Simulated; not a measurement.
Li3OCl (antiperovskite; a metastable compound), crystal, 135 atoms, at several temperatures near zero pressure, 1.4 to 3.7 ps sampled at each; residual pressures blur the volumes. All values below come from PBE (plane waves, PAW). The rows are independent simulations of a few picoseconds. k-points: Γ only; no spin polarisation or spin-orbit coupling. On one frame of each DFT run, denser k-meshes moved the pressure by -0.06 to -0.04 GPa and the forces by up to 0.00 eV/Å rms. Nuclei are classical. E is the internal energy, ions' kinetic energy included. Block errors of the runs reach ±1 K and ±0.02 GPa; they miss slow fluctuations and the cell's size. Runs that failed, or whose walks weren't shown free of jumps between electronic states, aren't listed. In preparation the cell's shape was held.

| T (K) | P (GPa) | V (Å³/atom) | E − E(first row) (meV/atom) | first peak of g(Li-O) (Å) | its height |
|---|---|---|---|---|---|
| 296 | -0.06 | 12.07 | 0 | 1.95 | 11.1 |
| 490 | 0.07 | 12.25 | 50 | 1.95 | 8.6 |
| 686 | 0.04 | ? | ? | 1.94 | ? |

**Question.** Fit V, E, 1/h² linearly in T on the other rows and predict the withheld entries (an extrapolation); show the fit.

**Answer.** 
- Volume per atom (Å³): the line through the two other rows gives V = 11.80 + 0.000928 × T, so 12.43 at T = 686. The run gave 12.51, 0.08 above the line (18 % of the span of this column). The slope means a mean volume expansion coefficient of about 7.6 × 10⁻⁵ per K. The residual pressures, -0.06 to 0.07 GPa, aren't corrected for.
- Internal energy (meV/atom): the line through the two other rows gives E = -76.29 + 0.258 × T, so 101 at T = 686. The run gave 103, 2 above the line (2 % of the span of this column). The slope is a heat capacity of 3.0 k_B per atom (3 in the classical harmonic limit).
- Height h of the first peak: the line through the two other rows gives 1/h² = -0.0001300 + 2.79e-5 × T, so 7.3 at T = 686. The run gave 7.0, 0.3 below the line (6 % of the span of this column). The peak's width squared grows about as T for classical harmonic bonds, and its height falls as one over the width; the bins of 0.04 Å flatten the sharpest peaks a little.
